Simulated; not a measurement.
Band structure of ZnGeP2 (I-42d, 8 atoms in the cell).

```yaml
crystal:
  lattice:
    - [-2.70274, 2.70274, 5.32829]
    - [2.70274, -2.70274, 5.32829]
    - [2.70274, 2.70274, -5.32829]
  atoms:
    - { symbol: Zn, position: [0.75000, 0.25000, 0.50000] }
    - { symbol: Zn, position: [0.00000, 0.00000, 0.00000] }
    - { symbol: Ge, position: [0.25000, 0.75000, 0.50000] }
    - { symbol: Ge, position: [0.50000, 0.50000, 0.00000] }
    - { symbol: P, position: [0.12956, 0.62500, 0.00456] }
    - { symbol: P, position: [0.37500, 0.37956, 0.50456] }
    - { symbol: P, position: [0.62044, 0.12500, 0.99544] }
    - { symbol: P, position: [0.87500, 0.87044, 0.49544] }
```

Method of the run: PBE (plane waves, PAW).

Settings: kpoints.mp_grid.grid = 5 5 5; hamiltonian.xc = pbe; hamiltonian.pseudopotentials = {kind: paw} (the program's default PAW files); scf.occupations.method = fermi_dirac; scf.occupations.width = 0.02 eV; kpoints.band_path.npoints = 8.

The starting cell comes from a database of computed structures (which also holds hypothetical and non-ambient phases and stackings), without a prior relaxation at this level. Its lattice was rescaled by a random factor within 2.5 % of one.

**Question.** Predict the gap along the standard path and the places of the band edges.

**Answer.** The gap along the path is 1.19 eV, from Γ to a point between Z and S1; the smallest direct gap on it is 1.36 eV.

Levels in eV from the top of the valence band on the path, bands 33 to 40:
```
point     33     34     35     36    37    38    39    40
-----  -----  -----  -----  -----  ----  ----  ----  ----
Γ      -2.64  -0.08  -0.08   0.00  1.36  1.57  1.64  3.17
X      -1.22  -1.22  -0.77  -0.77  1.31  1.31  3.07  3.07
Y      -1.32  -1.32  -1.12  -1.12  1.69  1.69  3.52  3.52
S      -2.41  -2.16  -1.19  -0.87  1.42  2.53  2.64  3.16
Z      -1.98  -1.98  -1.39  -1.39  1.26  1.26  1.46  1.46
S1     -2.41  -2.16  -1.19  -0.87  1.42  2.53  2.64  3.16
N      -2.52  -1.93  -1.68  -0.99  2.47  2.56  2.82  4.01
P      -1.20  -1.20  -1.13  -1.13  1.96  1.96  2.92  2.92
Y1     -1.32  -1.32  -1.12  -1.12  1.69  1.69  3.52  3.52
```

Keys are those of the program.
